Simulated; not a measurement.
## PBE against r2SCAN: CeO2, 6 layers

The parent structure is CeO2 in the fluorite structure (space group Fm-3m, No. 225; a = 5.464 Å). Axes: x, y, z lie along the cube axes.

(Cell as relaxed with PBE.)

Levels (PAW): PBE (420 eV, without spin-orbit coupling); r2SCAN (500 eV, without spin-orbit coupling).

Each level relaxes its own structure.

| base | PBE | r2SCAN |
|---|---|---|
| volume per atom | 13.60 Å³ | 13.40 Å³ |
| lattice parameter a | 5.464 Å | 5.437 Å |
| band gap | 1.89 eV | 2.20 eV |

It is then changed as follows: a free-standing slab of 6 layers (18 atoms, 3 a layer) is cut normal to [111], with 15 Å of vacuum and the in-plane cell held at bulk.

```tsv
quantity	PBE	r2SCAN
band gap	1.85 eV	2.15 eV
excess energy per area of both faces (slab less bulk energy over the cell's area: twice a surface energy)	1.35 J/m²	1.73 J/m²
shift of the gap caused by the change	-0.04 eV	-0.05 eV
smallest direct gap	1.90 eV	2.21 eV
```

PBE's band gap lies 0.30 eV below r2SCAN's; PBE's excess energy per area of both faces lies 0.38 J/m² below r2SCAN's; PBE's smallest direct gap lies 0.304 eV below r2SCAN's. Neither level is exact; r2SCAN is the comparison here, not a measurement.

Slab and bulk use different k-meshes, which limits the precision of the excess energy. Stability against distortions was not tested. Starting moments died away for the base, as expected for Ce⁴⁺ with its empty 4f shell. All final runs are without spin polarisation.
